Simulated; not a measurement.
Consider the following.

```xyz
2
Lattice="0.0000 2.4046 2.3445 2.4046 0.0000 2.3445 2.4046 2.4046 0.0000" Properties=species:S:1:pos:R:3 pbc="T T T"
B      0.0000     0.0000     0.0000
As     1.2023     1.2023     1.1723
```

No spin polarisation.

All numbers come from plane-wave PAW DFT at the PBE level (unnamed code 420 eV), no spin-orbit coupling. Γ-centred 12×12×12 mesh, Fermi–Dirac width 0.05 eV.

**Question.** What band gap does the calculation give?

**Answer.** 0.80 eV.

**Question.** What is the computed stress (xx, yy, zz, yz, xz, xy; compression positive)?

**Answer.** (1.81, 1.81, 6.88, 0.00, 0.00, 0.00) GPa.

**Question.** Estimate the space group.

**Answer.** I-4m2 (No. 119).

The cells carry an imposed strain or load. Stability against distortions was not tested. The cell was made from BAs in the zinc blende structure (space group F-43m, No. 216) by this change: uniaxial strain ε_zz = −2.50 %.
